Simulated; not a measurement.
Starting geometry of a relaxation of a model of amorphous silicon oxynitride (Si30O12N32), as a machine-learned potential (CHGNet) left it. It is a model cell: composition and starting density were chosen by hand, and all elements were melted together.

```yaml
crystal:
  lattice:
    - [9.46799, 0.00000, 0.00000]
    - [0.00000, 9.46799, 0.00000]
    - [0.00000, 0.00000, 9.46799]
  atoms:
    - { symbol: Si, position: [0.15951, 0.35517, 0.06838] }
    - { symbol: Si, position: [0.70601, 0.34590, 0.72796] }
    - { symbol: Si, position: [0.90762, 0.91206, 0.01161] }
    - { symbol: Si, position: [0.99355, 0.84454, 0.24154] }
    - { symbol: Si, position: [0.67721, 0.53447, 0.91682] }
    - { symbol: Si, position: [0.34243, 0.11158, 0.38535] }
    - { symbol: Si, position: [0.21824, 0.42744, 0.45883] }
    - { symbol: Si, position: [0.91031, 0.30622, 0.47576] }
    - { symbol: Si, position: [0.72936, 0.67717, 0.20421] }
    - { symbol: Si, position: [0.24607, 0.68433, 0.25399] }
    - { symbol: Si, position: [0.98239, 0.47768, 0.91297] }
    - { symbol: Si, position: [0.50428, 0.30074, 0.98351] }
    - { symbol: Si, position: [0.18854, 0.06293, 0.10768] }
    - { symbol: Si, position: [0.73950, 0.81010, 0.73667] }
    - { symbol: Si, position: [0.39527, 0.01544, 0.89623] }
    - { symbol: Si, position: [0.92404, 0.15345, 0.20633] }
    - { symbol: Si, position: [0.48042, 0.64118, 0.70586] }
    - { symbol: Si, position: [0.26434, 0.87370, 0.67373] }
    - { symbol: Si, position: [0.75830, 0.58042, 0.53022] }
    - { symbol: Si, position: [0.20545, 0.50041, 0.78292] }
    - { symbol: Si, position: [0.70928, 0.39134, 0.21981] }
    - { symbol: Si, position: [0.40281, 0.40277, 0.26492] }
    - { symbol: Si, position: [0.98586, 0.53781, 0.28411] }
    - { symbol: Si, position: [0.65394, 0.10253, 0.07288] }
    - { symbol: Si, position: [0.29740, 0.73321, 0.93863] }
    - { symbol: Si, position: [0.53121, 0.06001, 0.62214] }
    - { symbol: Si, position: [0.01445, 0.77215, 0.73672] }
    - { symbol: Si, position: [0.47570, 0.86302, 0.17556] }
    - { symbol: Si, position: [0.53408, 0.37153, 0.50548] }
    - { symbol: Si, position: [0.04112, 0.02620, 0.51140] }
    - { symbol: O, position: [0.95844, 0.99096, 0.34005] }
    - { symbol: O, position: [0.32654, 0.07492, 0.21585] }
    - { symbol: O, position: [0.24708, 0.44536, 0.62503] }
    - { symbol: O, position: [0.20166, 0.06036, 0.45691] }
    - { symbol: O, position: [0.24870, 0.65499, 0.08367] }
    - { symbol: O, position: [0.65497, 0.94970, 0.67344] }
    - { symbol: O, position: [0.48244, 0.03930, 0.45427] }
    - { symbol: O, position: [0.57600, 0.73874, 0.24383] }
    - { symbol: O, position: [0.38530, 0.75908, 0.61242] }
    - { symbol: O, position: [0.58661, 0.99461, 0.18885] }
    - { symbol: O, position: [0.33859, 0.82680, 0.27972] }
    - { symbol: O, position: [0.25222, 0.09535, 0.95350] }
    - { symbol: N, position: [0.83669, 0.71998, 0.61488] }
    - { symbol: N, position: [0.04680, 0.41979, 0.41296] }
    - { symbol: N, position: [0.88358, 0.85985, 0.84212] }
    - { symbol: N, position: [0.09004, 0.20596, 0.15482] }
    - { symbol: N, position: [0.56397, 0.54321, 0.57251] }
    - { symbol: N, position: [0.95090, 0.16180, 0.56305] }
    - { symbol: N, position: [0.35236, 0.35792, 0.09462] }
    - { symbol: N, position: [0.84702, 0.79846, 0.14550] }
    - { symbol: N, position: [0.34716, 0.29392, 0.41576] }
    - { symbol: N, position: [0.58501, 0.23736, 0.61944] }
    - { symbol: N, position: [0.79967, 0.40997, 0.57749] }
    - { symbol: N, position: [0.83527, 0.27771, 0.30156] }
    - { symbol: N, position: [0.05129, 0.59961, 0.79255] }
    - { symbol: N, position: [0.07597, 0.92147, 0.09829] }
    - { symbol: N, position: [0.09200, 0.87540, 0.59942] }
    - { symbol: N, position: [0.80624, 0.57713, 0.34080] }
    - { symbol: N, position: [0.63778, 0.27546, 0.10361] }
    - { symbol: N, position: [0.02003, 0.48129, 0.10769] }
    - { symbol: N, position: [0.81871, 0.43152, 0.85937] }
    - { symbol: N, position: [0.07446, 0.70136, 0.31159] }
    - { symbol: N, position: [0.41915, 0.86017, 0.99879] }
    - { symbol: N, position: [0.18942, 0.82595, 0.83060] }
    - { symbol: N, position: [0.83433, 0.07316, 0.06560] }
    - { symbol: N, position: [0.62536, 0.68999, 0.82117] }
    - { symbol: N, position: [0.35486, 0.59216, 0.83357] }
    - { symbol: N, position: [0.56524, 0.40598, 0.84772] }
    - { symbol: N, position: [0.69988, 0.53832, 0.09671] }
    - { symbol: N, position: [0.56914, 0.40088, 0.33149] }
    - { symbol: N, position: [0.13432, 0.37169, 0.89001] }
    - { symbol: N, position: [0.37831, 0.01570, 0.71521] }
    - { symbol: N, position: [0.53407, 0.12167, 0.93393] }
    - { symbol: N, position: [0.30423, 0.53782, 0.33910] }
```

The numbers are results of PBE, scalar-relativistic without spin-orbit coupling (plane waves to 420 eV, PAW), not measurements. Sampling: the zone centre alone; Fermi-Dirac width 0.02 eV; no spin polarisation. The cell is held.

Bonds are counted up to Si-Si 2.60 Å, Si-O 2.20 Å, Si-N 2.28 Å, O-O 1.58 Å, O-N 1.64 Å, N-N 1.70 Å. Two cations that share two anions don't count as bonded, nor two that share one unless they lie closer than Si-Si 2.38 Å.

Problem. What does the relaxation do?

Solution. The energy falls by 8 meV/atom in 12 steps, and the largest force component goes from 0.81 to 0.014 eV/Å. Self-consistency was reached. A later point on a denser mesh shows stress components of up to 5.9 GPa. Mean coordination at one set of cut-offs (metal atoms count anions alone where O, N, F or Cl are present): Si 4.03 to 4.07, O 2.08 to 2.08, N 3.00 to 3.03. A later run seeded with moments lost them.

Problem. How do the atoms move (Å, apart from the cell's own change and a common shift)?

Solution. 
```
atom     dx     dy     dz
----  -----  -----  -----
N47    0.07  -0.23   0.23
N43   -0.23   0.06  -0.23
Si2   -0.17   0.25  -0.12
Si27   0.21   0.11   0.21
N61   -0.08   0.08  -0.10
Si29  -0.04  -0.11  -0.05
N64    0.09   0.06   0.06
O36    0.07   0.06   0.07
N68   -0.10   0.01   0.06
N53    0.01  -0.03  -0.11
Si17  -0.01  -0.07   0.09
N58    0.01  -0.05  -0.08
Si19   0.00  -0.04  -0.09
O39    0.04  -0.08   0.02
Si18   0.09  -0.01  -0.01
Si25   0.05  -0.01   0.07
N48    0.07  -0.01   0.05
Si11  -0.07   0.03  -0.04
N72    0.06  -0.05   0.00
N60   -0.07  -0.02  -0.03
N57    0.04  -0.02   0.05
N59   -0.05   0.02   0.05
N71   -0.06   0.01  -0.02
Si5   -0.06   0.01   0.01
Si8    0.02  -0.06  -0.02
Si14   0.01  -0.03  -0.06
N67   -0.05   0.00   0.04
Si26   0.06   0.00   0.02
O31    0.06   0.01  -0.01
N54   -0.01  -0.06  -0.01
N74   -0.04  -0.04  -0.03
N45    0.03  -0.05   0.00
O34    0.04  -0.04   0.02
N70    0.00   0.06   0.00
O40    0.05  -0.02   0.01
N65   -0.02   0.03  -0.05
N55   -0.03   0.05  -0.01
N44    0.00  -0.02  -0.04
Si1   -0.03   0.03  -0.02
N51    0.04   0.01   0.03
Si12  -0.04  -0.01   0.03
Si16   0.00   0.00  -0.05
N63    0.01   0.00   0.04
O35    0.00  -0.01   0.04
O37    0.04   0.02   0.01
Si20  -0.04   0.02   0.00
Si10   0.00   0.01   0.04
Si30   0.03  -0.03   0.00
Si24  -0.03   0.03   0.01
O42    0.01   0.03  -0.03
O38   -0.01  -0.03  -0.01
O41    0.01   0.00   0.04
Si28   0.02   0.01   0.03
Si21   0.03   0.02   0.01
Si13   0.02   0.02  -0.02
Si9    0.00   0.01  -0.03
N49   -0.03   0.00   0.00
Si3   -0.01   0.03  -0.01
N66   -0.02   0.02   0.01
N73   -0.03   0.01   0.02
O33   -0.02   0.02   0.00
N52    0.01   0.00   0.03
N56   -0.01   0.02  -0.02
Si6    0.02  -0.01   0.01
N46    0.01   0.01  -0.02
Si23   0.00   0.00  -0.03
Si22   0.00  -0.01  -0.02
Si7   -0.01  -0.02   0.00
N69    0.00   0.00  -0.02
O32    0.02   0.01   0.01
Si15   0.00  -0.02   0.01
N50    0.01   0.00  -0.01
Si4    0.01   0.00  -0.01
N62   -0.01   0.00   0.00
```
